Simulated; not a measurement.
Abridged output:

```
Relaxation: its limit of steps is 50 (relax.max_steps)
Pseudopotential: Ag, paw, valence charge 19
Pseudopotential: Ga, paw, valence charge 13
Pseudopotential: S, paw, valence charge 6
Crystal: 8 atoms, lattice volume = 163.754 Å³
Basis set: ecut = 420 eV, 3169 PW (Γ), exchange–correlation on 80×80×90 points (8 copies of the dense FFT grid, shifted against one another)
Bands: 53, of which v1, the nominal top of the filled ones, is band 44 counted from 1 (43 counted from 0)
Symmetry: 8 space group operations
k-points: 59 of 512 (time reversal used)
Functional: x = pbesol(κ = 0.804, μ = 0.12345679012345678), c = pbesol(β = 0.046)
SCF iter   1: F=—  HF=-26074.610600 eV  |F-HF|=—  |Δ(HF+E_count)|=         —  Δρ=5.81e-3  dr2=6.60e-2  ethr=1.77e-3  ⟨swp⟩=6.4  Hψ=11493  notcnv=0  defer=7
SCF iter   2: F=—  HF=-26074.595398 eV  |F-HF|=—  |Δ(HF+E_count)|=   1.52e-2  Δρ=1.92e-3  dr2=8.29e-3  ethr=7.50e-5  ⟨swp⟩=2.0  Hψ=5075  notcnv=0  defer=100
SCF 1 converged in 8 iterations: F = -26074.593652 eV  dr2 = 2.22e-9
relax step   1: F+E_penalty+E_count = -26074.59365170 eV  Δ(F+E_penalty+E_count) = +0.000e0 eV  max|allowed force component| = 7.174e-2 eV/Å  Δτ_max = 0.0000 Å  P = +1.918 GPa  Ω = 163.754 Å³  fix = [a, b, gamma]  reactions: a +2.168, b +2.168 GPa  (8 SCF iters, dr2 threshold 1.00e-7 eV, accepted)
[... steps on the carried basis left out ...]
relax step   4: F+E_penalty+E_count = -26074.60444842 eV  Δ(F+E_penalty+E_count) = +2.829e-6 eV  max|allowed force component| = 5.374e-7 eV/Å  Δτ_max = 0.0001 Å  P = +0.733 GPa  Ω = 166.143 Å³  energy of the carried Pulay correction = -4.444e-4 eV  fix = [a, b, gamma]  reactions: a +1.099, b +1.099 GPa  (5 SCF iters, dr2 threshold 3.69e-10 eV, accepted)
Crystal: 8 atoms, lattice volume = 166.143 Å³
SCF iter   1: F=—  HF=-26074.604282 eV  |F-HF|=—  |Δ(HF+E_count)|=         —  Δρ=1.96e-4  dr2=1.48e-6  ethr=2.38e-7  ⟨swp⟩=3.0  Hψ=19397  notcnv=0
SCF iter   2: F=—  HF=-26074.604748 eV  |F-HF|=—  |Δ(HF+E_count)|=   4.65e-4  Δρ=9.94e-5  dr2=4.26e-7  ethr=1.68e-9  ⟨swp⟩=2.0  Hψ=4888  notcnv=0
SCF 5 converged in 8 iterations: F = -26074.604887 eV  dr2 = 5.24e-13
SCF converged after 8 iterations
Free energy (F): -26074.604887 eV
Internal energy: -26074.604886 eV  (E = F + TS)
E sigma→0 (E₀):  -26074.604886 eV
[...]
  atom   3  Ga     0.00000000    -0.00000000    -0.00000000
  atom   4  Ga     0.00000000    -0.00000000    -0.00000000
  atom   5  S      0.00004113     0.00000000    -0.00000000
  atom   6  S     -0.00004113     0.00000000     0.00000000
  atom   7  S     -0.00000000     0.00004113     0.00000000
  atom   8  S     -0.00000000    -0.00004113    -0.00000000
--- Stress (GPa, compression-positive) ---
        1.098273       0.000000      -0.000000
        0.000000       1.098273       0.000000
       -0.000000       0.000000      -0.000619
  P = ⅓ Tr σ = 0.7320 GPa (7.320 kbar)
--- Relaxed structure (4 steps of the walk, 4 accepted, 1 SCFs on fresh bases) ---
  cell:  # Å, volume = 166.1434 Å³
    - [5.5637092119, 6.212849181798292e-23, -2.6293067101839136e-11]
    - [6.212845923604195e-23, 5.5637092119, 2.6293060207380208e-11]
    - [2.781854605975365, -2.781854605975365, 5.367281209969445]
  atoms:
    - { symbol: Ag, position: [0.2499999999999999, 0.25, 0.5] }
    - { symbol: Ag, position: [-2.3902071020113925e-20, -4.719517207971826e-21, -2.980717670949048e-31] }
    - { symbol: Ga, position: [0.7499999999999999, 0.75, 0.5] }
    - { symbol: Ga, position: [0.5, 0.5, 4.372064159368158e-28] }
    - { symbol: S, position: [0.4057925383395999, 0.625, 0.75] }
    - { symbol: S, position: [0.8442074616604001, 0.12500000000000003, 0.7500000000000001] }
    - { symbol: S, position: [0.12499999999999994, 0.40579253833959966, 0.25000000000000006] }
    - { symbol: S, position: [0.6249999999999999, 0.8442074616604003, 0.25] }
```

**Question.** What was computed, and what are the main results?

**Answer.** GaAgS2, 8 atoms in the cell, with plane-wave PAW DFT at the PBEsol level (420 eV), no spin-orbit coupling. The last SCF converged to F = -26074.604887 eV, or -3259.3256 eV per atom, at a pressure of 0.73 GPa. The total energy compares only with runs of the same code, potentials and settings.

The cells carry an imposed strain or load. Stability against distortions was not tested. The cell was made from GaAgS₂ in the chalcopyrite structure (space group I-42d, No. 122) by this change: biaxial strain −1.55 %, plane normal [001], relaxed out of plane.

Keys are those of the program.
